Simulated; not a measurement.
Consider this model of amorphous Ge$_{18}$O$_{36}$. The frame is taken from the quench, at a set temperature of 300 K (mean kinetic temperature of the stretch 311 K), run with the CHGNet potential and a short-range wall. O atoms were pushed apart under 1.9 Å during the dynamics, to hinder bonds among them. The volume is set by the preparation, not predicted. It is a model cell: composition and starting density were chosen by hand, and all elements were melted together. The stretch lasted under a few ps.

```
GeO2
1.0
    9.44892     0.00000     0.00000
    0.00000     9.44892     0.00000
    0.00000     0.00000     9.44892
Ge O
18 36
Direct
  0.27027   0.65805   0.52854
  0.27765   0.21183   0.02164
  0.88887   0.34217   0.73265
  0.17011   0.22061   0.61887
  0.77391   0.79322   0.33184
  0.82484   0.99668   0.81767
  0.62378   0.97683   0.56631
  0.11319   0.16704   0.28383
  0.65919   0.27943   0.49103
  0.09779   0.81416   0.29632
  0.66459   0.46161   0.91790
  0.12017   0.89657   0.98276
  0.36001   0.42195   0.75693
  0.55478   0.57117   0.36363
  0.78733   0.23601   0.18180
  0.29319   0.90137   0.70766
  0.58850   0.72556   0.08417
  0.57528   0.02685   0.02512
  0.75990   0.76798   0.14451
  0.79432   0.95632   0.63630
  0.10083   0.77235   0.11440
  0.27982   0.35871   0.91184
  0.75050   0.18190   0.35961
  0.93622   0.84861   0.38760
  0.45741   0.65583   0.49835
  0.54912   0.39009   0.38956
  0.83764   0.47499   0.84642
  0.97083   0.24544   0.18440
  0.18157   0.81592   0.59429
  0.73295   0.61691   0.39437
  0.20901   0.07323   0.73053
  0.78904   0.36688   0.57595
  0.95967   0.88728   0.88126
  0.14657   0.07740   0.02235
  0.64995   0.95446   0.86377
  0.73663   0.07615   0.09209
  0.18391   0.98710   0.30055
  0.33559   0.31056   0.61404
  0.54005   0.39424   0.79400
  0.06850   0.36003   0.69736
  0.49199   0.88987   0.12239
  0.28824   0.57637   0.69396
  0.49286   0.60566   0.19504
  0.60532   0.64156   0.91249
  0.57152   0.15780   0.60187
  0.44136   0.13767   0.98197
  0.63999   0.90389   0.39210
  0.85746   0.17768   0.81861
  0.06765   0.19287   0.46408
  0.27346   0.85094   0.88285
  0.46452   0.90935   0.64655
  0.69939   0.38409   0.09325
  0.24510   0.26743   0.19351
  0.18764   0.65099   0.35614
```

Level of theory: PBE, scalar-relativistic without spin-orbit coupling (plane waves to 420 eV, PAW). Sampling: the zone centre alone; Fermi-Dirac width 0.02 eV; no spin polarisation.

**Question.** What static pressure (without the ions' kinetic part) does the frame have on this sampling and cutoff?

**Answer.** 3.23 GPa

**Question.** Give the forces on the atoms.

**Answer.** 
```csv
atom,Fx,Fy,Fz
Ge1,0.56,0.67,-0.87
Ge2,0.02,-0.60,-0.49
Ge3,-0.32,-1.13,-0.81
Ge4,0.44,-0.31,0.17
Ge5,-1.02,-1.57,-0.28
Ge6,0.19,-0.32,-0.55
Ge7,-1.25,-0.02,0.64
Ge8,-0.13,-0.71,-0.42
Ge9,-1.07,-0.47,-0.94
Ge10,1.20,0.48,0.69
Ge11,0.22,0.14,0.46
Ge12,0.03,1.10,-1.98
Ge13,0.54,-0.87,0.88
Ge14,0.20,-0.06,1.07
Ge15,-0.83,-0.16,-0.03
Ge16,0.40,2.72,0.81
Ge17,-1.05,0.29,-0.23
Ge18,-0.26,-1.58,-0.89
O19,0.58,0.12,0.28
O20,0.43,-0.57,-0.49
O21,-0.35,-0.59,0.53
O22,-0.96,0.63,0.44
O23,-0.22,0.27,-0.81
O24,1.58,0.05,-0.26
O25,-0.61,0.05,-0.36
O26,-0.43,-0.93,0.18
O27,-0.36,0.47,0.55
O28,0.37,-0.04,-0.08
O29,-0.22,-1.53,-1.66
O30,0.51,0.85,-0.09
O31,-0.40,0.51,-0.79
O32,1.68,1.27,1.30
O33,0.34,-0.14,0.25
O34,-0.60,0.07,0.15
O35,-0.82,0.00,1.22
O36,1.30,1.24,0.86
O37,-0.47,-0.42,-0.05
O38,-0.66,-0.93,-1.50
O39,1.11,-0.03,0.22
O40,0.13,-0.31,0.04
O41,0.54,-1.16,-0.87
O42,-0.96,0.90,0.92
O43,-0.16,0.29,-1.15
O44,-0.21,0.41,1.71
O45,0.52,-0.61,-1.02
O46,-0.01,1.07,-0.34
O47,-0.90,0.77,0.75
O48,0.27,0.95,0.39
O49,0.59,0.37,0.00
O50,-0.01,-0.96,0.94
O51,0.62,-0.50,-0.39
O52,-0.11,-0.25,-0.16
O53,0.46,0.43,1.53
O54,-0.45,0.68,0.55
```
(forces in eV/Å)
